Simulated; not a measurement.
The reference is a 16-atom supercell of ZnSiP2 in the chalcopyrite structure (space group I-42d, No. 122; a = 5.3775 Å, c = 10.4661 Å) at its relaxed geometry.

Method: r2SCAN, no spin-orbit coupling.

One neutral defect a cell, atoms relaxed at fixed cell.

One change was made to it. Results:

| quantity | base | after |
|---|---|---|
| largest displacement of a host atom from its site in the perfect cell | – | 0.21 Å |
| pressure | 0.0 GPa | 4.4 GPa |

Problem. Name the change that was made.
(A) H interstitial (started 2.16 Å from the nearest host atom)
(B) P vacancy, symmetric start
(C) Sn on a Si site
(D) P on a Zn site (antisite), symmetric start

Solution. C, Sn on a Si site. For comparison, the pressure in the other runs: H interstitial (started 2.16 Å from the nearest host atom) gives 1.0 GPa; P on a Zn site (antisite), symmetric start gives 0.5 GPa; P vacancy, symmetric start gives -0.9 GPa.

Other magnetic orders, which the real material may have, were not ruled out. The cell is small, so the values are those of an ordered compound at a high defect concentration; dilute-limit values will differ. The mesh was chosen for an insulator and is coarse for the gapless case. Defects with a symmetric start kept the site's symmetry and may sit on a saddle; the others started slightly shaken. Seeded moments were not kept for Sn on a Si site, H interstitial (started 2.16 Å from the nearest host atom) and P on a Zn site (antisite).
